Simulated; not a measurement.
## A computed series for CoSi2: response to strain

Consider CoSi₂ (space group Fm-3m, No. 225; a = 5.315 Å; non-magnetic). Axes: x, y, z lie along the cube axes.

Strains are applied to the cell and any free atomic positions relax; under biaxial strain the out-of-plane vector relaxes too.

Computed with DFT with r2SCAN, PAW potentials and a 500 eV plane-wave cutoff, no SOC.

Candidates:
(a) isotropic strain +5.00 %
(b) biaxial strain −0.75 %, plane normal [111], relaxed out of plane
(c) isotropic strain +2.99 %

Notes on the quantities. energy relative to the base: free energy F.

### Question
Order them by energy relative to the base, highest first.

### Answer
(a) isotropic strain +5.00 % (+145 meV/atom), (c) isotropic strain +2.99 % (+56 meV/atom), (b) biaxial strain −0.75 %, plane normal [111], relaxed out of plane (+1.6 meV/atom)

Without a gap, meshes like the base's 15×15×15 leave anisotropic stresses uncertain by several tenths of a GPa, and small strain energies with them. Stability against distortions was not tested. Starting moments died away, wholly or in part, for the base; another magnetic solution may exist. All final runs are without spin polarisation. An odd electron count without spin: CoSi2.
